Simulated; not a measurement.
Subject: the formation energy of the neutral Be_B in BAs (zinc blende, F-43m). Reaction: Be (hcp) + 108 BAs (zinc blende) → cell A + B (R-3m).

Cell A: a supercell of 216 sites of BAs (zinc blende, F-43m) with Be on a B site (4 As at 2.14 Å); an odd number of electrons; spin state with PBE: no moments, k-point mesh 1×1×1.
```
CELL_PARAMETERS angstrom
     14.42789     0.00000     0.00000
      0.00000    14.42789     0.00000
      0.00000     0.00000    14.42789
ATOMIC_POSITIONS crystal
  B  0.00001 0.00002 0.99999
  As 0.08338 0.08333 0.08339
  B  0.00005 0.16665 0.16664
  As 0.08334 0.25003 0.24997
  B  0.16676 0.00009 0.16674
  As 0.25014 0.08350 0.25016
  B  0.16665 0.16666 0.00004
  As 0.24996 0.25004 0.08336
  B  0.00006 0.99999 0.33331
  As 0.08334 0.08330 0.41670
  B  0.00001 0.16666 0.49999
  As 0.08336 0.25001 0.58334
  B  0.16610 0.99944 0.50010
  As 0.24913 0.08248 0.58323
  B  0.16678 0.16687 0.33353
  As 0.25038 0.25016 0.41682
  B  0.99995 0.99999 0.66668
  As 0.08321 0.08329 0.75006
  B  0.99995 0.16666 0.83335
  As 0.08306 0.24999 0.91693
  B  0.16666 0.00000 0.83334
  As 0.24994 0.08329 0.91678
  B  0.16653 0.16656 0.66679
  As 0.24914 0.25011 0.75085
  B  0.00001 0.33334 0.99998
  As 0.08306 0.41669 0.08307
  B  0.99996 0.50002 0.16664
  As 0.08321 0.58339 0.24995
  B  0.16609 0.33346 0.16608
  As 0.24913 0.41657 0.24914
  B  0.16665 0.50003 0.99995
  As 0.24994 0.58339 0.08323
  B  0.00000 0.33334 0.33332
  As 0.08336 0.41668 0.41667
  B  0.00000 0.50002 0.50000
  As 0.08334 0.58337 0.58331
  B  0.16678 0.33336 0.50000
  As 0.25040 0.41652 0.58319
  B  0.16653 0.50013 0.33320
  As 0.24913 0.58420 0.41678
  B  0.00001 0.33334 0.66667
  As 0.08334 0.41665 0.75003
  B  0.00005 0.50003 0.83335
  As 0.08338 0.58335 0.91662
  B  0.16610 0.33322 0.83390
  As 0.24996 0.41664 0.91665
  B  0.16679 0.49980 0.66645
  As 0.25015 0.58318 0.74984
  B  0.00001 0.66667 0.99999
  As 0.08332 0.75001 0.08333
  B  0.00001 0.83334 0.16667
  As 0.08338 0.91672 0.25000
  B  0.16666 0.66669 0.16664
  As 0.24994 0.75011 0.24995
  B  0.16668 0.83334 0.99999
  As 0.24998 0.91672 0.08339
  B  0.99995 0.66670 0.33331
  As 0.08306 0.75027 0.41666
  B  0.00001 0.83334 0.49999
  As 0.08306 0.91641 0.58336
  B  0.16609 0.66725 0.49987
  As 0.24996 0.74999 0.58331
  B  0.16666 0.83339 0.33330
  As 0.24996 0.91669 0.41670
  B  0.00005 0.66669 0.66668
  As 0.08337 0.74995 0.75001
  B  0.00001 0.83334 0.83332
  As 0.08331 0.91666 0.91668
  B  0.16676 0.66659 0.83324
  As 0.24998 0.74995 0.91662
  B  0.16665 0.83329 0.66667
  As 0.24994 0.91656 0.75006
  B  0.33332 0.99999 0.00004
  As 0.41669 0.08331 0.08336
  B  0.33354 0.16688 0.16677
  As 0.41682 0.25016 0.25043
  B  0.50014 0.99943 0.16608
  As 0.58322 0.08248 0.24915
  B  0.50001 0.16666 0.99999
  As 0.58333 0.25000 0.08339
  B  0.33354 0.00012 0.33353
  As 0.41682 0.08375 0.41681
  B  0.33228 0.16561 0.50110
  As 0.41419 0.24755 0.58580
  B  0.50002 0.00011 0.49999
  As 0.58317 0.08376 0.58317
  B  0.50112 0.16556 0.33221
  As 0.58579 0.24751 0.41421
  B  0.33322 0.99987 0.66679
  As 0.41676 0.08250 0.75085
  B  0.33322 0.16655 0.83346
  As 0.41666 0.25000 0.91662
  B  0.49989 0.99944 0.83390
  As 0.58329 0.08331 0.91665
  B  0.49895 0.16562 0.66774
  As 0.58317 0.25017 0.74958
  B  0.33333 0.33334 0.99999
  As 0.41665 0.41667 0.08338
  B  0.33322 0.50014 0.16652
  As 0.41675 0.58418 0.24916
  B  0.50000 0.33333 0.16675
  As 0.58315 0.41651 0.25043
  B  0.50000 0.50001 0.99999
  As 0.58329 0.58337 0.08335
  B  0.33225 0.33445 0.33221
  As 0.41415 0.41914 0.41422
  B  0.33224 0.50109 0.49889
  As 0.41680 0.58294 0.58319
  Be 0.50006 0.33336 0.49993
  As 0.58576 0.41913 0.58583
  B  0.49891 0.50111 0.33224
  As 0.58315 0.58291 0.41683
  B  0.33227 0.33228 0.66772
  As 0.41680 0.41652 0.74960
  B  0.33355 0.49981 0.83320
  As 0.41669 0.58337 0.91665
  B  0.50002 0.33333 0.83321
  As 0.58333 0.41667 0.91662
  B  0.50114 0.50109 0.66776
  As 0.58321 0.58420 0.75087
  B  0.33332 0.66669 0.99994
  As 0.41664 0.75026 0.08307
  B  0.33332 0.83339 0.16664
  As 0.41669 0.91669 0.24997
  B  0.49988 0.66725 0.16608
  As 0.58329 0.74998 0.24997
  B  0.50001 0.83334 0.99999
  As 0.58334 0.91641 0.08307
  B  0.33321 0.66681 0.33319
  As 0.41665 0.74996 0.41666
  B  0.33333 0.83334 0.49999
  As 0.41666 0.91672 0.58334
  B  0.50001 0.66658 0.49999
  As 0.58333 0.74996 0.58334
  B  0.50001 0.83334 0.33332
  As 0.58333 0.91672 0.41666
  B  0.33354 0.66656 0.66645
  As 0.41669 0.74998 0.75003
  B  0.33333 0.83329 0.83334
  As 0.41664 0.91641 0.91693
  B  0.50013 0.66725 0.83390
  As 0.58334 0.75027 0.91693
  B  0.50000 0.83334 0.66667
  As 0.58329 0.91669 0.75003
  B  0.66669 0.99999 0.99994
  As 0.75004 0.08329 0.08323
  B  0.66680 0.16654 0.16652
  As 0.75085 0.25010 0.24915
  B  0.83335 0.99999 0.16664
  As 0.91676 0.08328 0.24996
  B  0.83335 0.16665 0.99994
  As 0.91692 0.24998 0.08307
  B  0.66681 0.99988 0.33319
  As 0.75084 0.08249 0.41678
  B  0.66779 0.16556 0.49889
  As 0.74955 0.25017 0.58318
  B  0.83392 0.99942 0.49986
  As 0.91664 0.08331 0.58330
  B  0.83347 0.16654 0.33319
  As 0.91661 0.24999 0.41667
  B  0.66647 0.00012 0.66644
  As 0.74983 0.08350 0.74984
  B  0.66646 0.16688 0.83320
  As 0.75002 0.25004 0.91665
  B  0.83326 0.00009 0.83324
  As 0.91660 0.08333 0.91662
  B  0.83322 0.16689 0.66645
  As 0.91664 0.25004 0.75003
  B  0.66668 0.33334 0.00000
  As 0.75002 0.41663 0.08336
  B  0.66648 0.49980 0.16677
  As 0.74983 0.58318 0.25016
  B  0.83391 0.33321 0.16608
  As 0.91664 0.41663 0.24997
  B  0.83336 0.50002 0.00005
  As 0.91660 0.58334 0.08339
  B  0.66777 0.33219 0.33221
  As 0.74957 0.41651 0.41684
  B  0.66776 0.50110 0.50112
  As 0.75084 0.58419 0.58324
  B  0.83324 0.33332 0.50002
  As 0.91661 0.41667 0.58335
  B  0.83323 0.49981 0.33353
  As 0.91664 0.58337 0.41671
  B  0.66777 0.33441 0.66775
  As 0.75083 0.41656 0.75085
  B  0.66681 0.50013 0.83347
  As 0.75004 0.58339 0.91679
  B  0.83392 0.33347 0.83391
  As 0.91692 0.41669 0.91693
  B  0.83347 0.50013 0.66680
  As 0.91676 0.58338 0.75006
  B  0.66669 0.66670 0.00004
  As 0.75000 0.74995 0.08339
  B  0.66669 0.83330 0.16664
  As 0.75004 0.91656 0.24995
  B  0.83326 0.66659 0.16674
  As 0.91660 0.74995 0.25000
  B  0.83333 0.83334 0.99999
  As 0.91666 0.91666 0.08333
  B  0.66647 0.66656 0.33353
  As 0.75002 0.74998 0.41670
  B  0.66669 0.83334 0.49999
  As 0.75003 0.91669 0.58330
  B  0.83391 0.66725 0.50012
  As 0.91692 0.75026 0.58336
  B  0.83336 0.83329 0.33330
  As 0.91692 0.91641 0.41665
  B  0.66681 0.66682 0.66679
  As 0.75004 0.75012 0.75006
  B  0.66669 0.83339 0.83334
  As 0.75000 0.91673 0.91662
  B  0.83335 0.66669 0.83334
  As 0.91666 0.75001 0.91668
  B  0.83336 0.83339 0.66667
  As 0.91660 0.91672 0.75001
```

Reference: B (R-3m), 12 atoms in the cell, k-point mesh 8×8×8 on the run's own vectors. Conventional cell: a = b = 4.899 Å, c = 12.546 Å, α = β = 90.00°, γ = 120.00°.

Reference: Be (hcp, P6₃/mmc), 2 atoms in the cell, k-point mesh 30×30×16 on the run's own vectors. Conventional cell: a = 2.264 Å, b = 2.264 Å, c = 3.563 Å, α = 90.00°, β = 90.00°, γ = 120.00°.

Reference: BAs (zinc blende, F-43m), 216 atoms in the cell, the relaxed perfect crystal repeated, atoms not moved again, k-point mesh 1×1×1 on the run's own vectors.

All numbers come from an electronic-structure code, plane waves with PAW, the program's default PAW set, cutoff 420 eV, 500 eV for r2SCAN. The structures are at rest with PBE, within the held lattices; other levels are single points on them. Neutral cells; Fermi-Dirac smearing of at most 0.10 eV in the solids, energies taken to zero width. The lattices are those relaxed with PBE, so at other levels the solids can be strained, which adds to the spread. A dispersion term (D3(BJ), or D4 for r2SCAN) was computed beside these levels and is taken off wherever the name lacks it. The PAW files were made for PBE and serve at the other functionals too. Space groups of crystals are read within 0.01 Å. No zero-point or thermal terms. The structures are the rest points that the relaxations reached, not proven lowest. Values are for these cell sizes. Mesh and cell size may move defect energies by 0.1 eV or more. The value holds for the reservoirs listed; other chemical potentials shift it.

**Question.** Give the value at the level PBE.

**Answer.** 0.23 eV, for Be (hcp) + 108 BAs (zinc blende) → cell A + B (R-3m).

**Question.** How does the value move with the functional?

**Answer.** 
```csv
Method,value (eV),less PBE
r2SCAN,0.22,-0.01
```

The levels shown span only 0.01 eV, too little to tell them apart.
